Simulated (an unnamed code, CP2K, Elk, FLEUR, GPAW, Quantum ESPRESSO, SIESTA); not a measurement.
## Te (P3_121, 3 atoms in the cell) computed with different codes at matched settings

Self-consistent single point.

```xyz
3
Lattice="4.5774 0.0000 0.0000 -2.2887 3.9642 0.0000 0.0000 0.0000 5.8694" Properties=species:S:1:pos:R:3 pbc="T T T"
Te     1.1750     0.0000     1.9565
Te    -0.5875     1.0176     3.9129
Te     1.7012     2.9466     0.0000
```

All programs got the same cell, k-point mesh and kind of occupations (in the unnamed code's words: kpoints.mp_grid.grid = 7 7 5; scf.occupations.method = gaussian; scf.occupations.width = 0.0147 Ry); potentials, basis and cutoffs are each program's usual ones.

```csv
code,model,pressure (GPa),largest force (eV/Å),gap on the mesh (eV),k-points,cutoff
CP2K,"PBE, GPW, DZVP-MOLOPT-SR-GTH basis, GTH-PBE potentials (GTH_POTENTIALS)",2.25,0.537,0.752,123,grid 400 Ry
SIESTA,"GGA PBE, numerical atomic orbitals TZP, PseudoDojo PBE standard norm-conserving potentials (rewritten from UPF to PSML)",2.25,0.918,0.759,123,grid 300 Ry
FLEUR,"PBE, all-electron FLAPW (FLEUR), scalar-relativistic valence",–,0.320,0.765,32,Kmax 4 1/bohr
Quantum ESPRESSO,"PBE, SSSP 1.1.2 efficiency (PBE) pseudopotentials",1.31,0.411,0.748,32,40 Ry
GPAW,"PBE, GPAW PAW datasets PBE (gpaw-data 1.0.1)",0.91,0.259,0.760,32,550 eV
unnamed code,"PBE, default PAW files",1.23,0.307,–,32,30.9 Ry
Elk,"PBE, all-electron FP-LAPW, Elk's shipped species files, APW+lo basis with extra local orbitals",–,0.250,0.766,46,rgkmax 8
```

A dash marks a value that a program does not give, or that is left out as unsure.

No gap is tabulated for the unnamed code: it is not read from that output, or partly filled or unconverged empty levels leave it unsure.

Gaps are read on the mesh. Another mesh or the band path gives a smaller gap, so these values are not converged in the mesh.

The spread over the programs that give each value: pressure within 1.34 GPa; largest force within 0.668 eV/Å; gap on the mesh within 0.018 eV.

The starting cell comes from a database of computed structures (which also holds hypothetical and non-ambient phases and stackings), without a prior relaxation at this level. Its lattice was rescaled by a random factor within 2.5 % of one. On the unnamed code's run: Spin-orbit coupling is off.

Problem. Why do the programs differ, and what cannot be compared?

Solution. Differences of this kind can come from the potentials, where these differ, and from what each basis and cutoff leave unconverged. The valence holds different numbers of electrons (CP2K 18, SIESTA 48, FLEUR 48, Quantum ESPRESSO 18, GPAW 18, the unnamed code 48). The zero of total energies and Fermi levels follows the potentials and each program's conventions, so they are not compared here. CP2K and SIESTA use small atom-centred bases, whose incompleteness enters pressures, forces and empty levels differently from a plane-wave cutoff. FLEUR and Elk treat all electrons, but the usual bases taken here (sphere radii, linearisation, local orbitals, empty states) were not tested for convergence, so the values are no reference for the others. The unnamed code's pressure is given at a fixed set of plane waves, as the other plane-wave codes print theirs. The programs reduce the same mesh by symmetry to different extents, which changes the work and not the result. In the pressure, CP2K (by 1.01) and SIESTA (by 1.01) lie more than 1 GPa from the median of the plane-wave programs. In the force vectors, CP2K (by 0.230), SIESTA (by 0.611) and Quantum ESPRESSO (by 0.104) lie more than 0.08 eV/Å from the median of the plane-wave programs.

Left out of this page: ABINIT (with a known weakness of the program).

Keys are those of the unnamed code.
